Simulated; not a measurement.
Start from PbTiO3 in the cubic perovskite structure (space group Pm-3m, No. 221; a = 3.967 Å).

The values are results of DFT with PBE, PAW potentials and a 420 eV plane-wave cutoff, scalar-relativistic without spin-orbit coupling, earlier PAW set, not measurements.

Before the change:

- Valley order = Γ 1.66 eV
- Volume per atom = 12.48 Å³

Now apply this change: a hydrostatic pressure of 9 GPa.

Question: How does this affect the valley order?

Answer: The valley order (the lowest conduction-band minima on the path, energy above the VBM, named in the base's zone) becomes Γ 1.60 eV; a point along ⟨100⟩, about 0.1 Å⁻¹ from Γ 1.60 eV; X along ⟨100⟩ 1.61 eV; a point along ⟨111⟩, about 0.7 Å⁻¹ from Γ 2.66 eV (base: Γ 1.66 eV).

Question: Estimate the effect on the volume per atom.

Answer: The volume per atom decreases by 0.57 Å³ to 11.91 Å³.

With Pb present, leaving out spin-orbit coupling can change the band edges. The levels and masses belong to the bands next to the band gap. Load acts through the strain it causes; cell and atoms are relaxed under it. No phonon test of stability was made. No other phases were tried under pressure. The final runs are not spin-polarised. Many cubic perovskites are stable only at high temperature; tilts and polar distortions were not tested. This is not the structure that PbTiO3 has at room temperature and ambient pressure.
